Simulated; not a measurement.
# CdGeAs2, pressure series

Start from CdGeAs₂ in the chalcopyrite structure (space group I-42d, No. 122).

```cif
data_As8Cd4Ge4
_chemical_formula_sum 'Cd4 Ge4 As8'
_space_group_name_H-M_alt 'I-42d'
_space_group_IT_number 122
_space_group_name_Hall 'I -4 2bw'
_cell_length_a 6.04732
_cell_length_b 6.04732
_cell_length_c 11.48973
_cell_angle_alpha 90.000
_cell_angle_beta 90.000
_cell_angle_gamma 90.000
loop_
_atom_site_label
_atom_site_type_symbol
_atom_site_symmetry_multiplicity
_atom_site_Wyckoff_symbol
_atom_site_fract_x
_atom_site_fract_y
_atom_site_fract_z
_atom_site_occupancy
Cd1 Cd 4 a 0.00000 0.00000 0.00000 1
Ge1 Ge 4 b 0.00000 0.00000 0.50000 1
As1 As 8 d 0.25000 0.22328 0.37500 1
```
(The calculation used a cell of 8 atoms; values per cell refer to that cell.)

Cell and atoms are relaxed at each pressure.

Levels (PAW): PBE (420 eV, no spin-orbit coupling); PBEsol (420 eV, spin-orbit coupling left out).

The base cell above is that of PBE; each level relaxes its own structures.

```
case             lattice parameter a, PBE  lattice parameter a, PBEsol
---------------  ------------------------  ---------------------------
pressure 3 GPa                    5.954 Å                      5.862 Å
pressure 7 GPa                    5.860 Å                      5.779 Å
pressure 15 GPa                   5.742 Å                          [?]
pressure 30 GPa                   6.987 Å                          [?]
```

### Question
Some entries are withheld; estimate them.

### Answer

- pressure 15 GPa, lattice parameter a, PBEsol: 5.673 Å
- pressure 30 GPa, lattice parameter a, PBEsol: 6.919 Å

PBE lies above PBEsol in every row, by 0.068 Å to 0.092 Å. They put the cases in the same order.

The mesh was chosen for an insulator and is coarse for the gapless case. At 30 GPa the cell has collapsed along c into a different, β-tin-like structure, at both levels. The jump in a there comes from this change of structure; the chalcopyrite form itself shrinks along a under pressure. Load acts through the strain it causes; cell and atoms are relaxed under it. Whether these cells are dynamically stable was not tested. No other phases were tried as starting structures under pressure. All final runs are without spin polarisation.
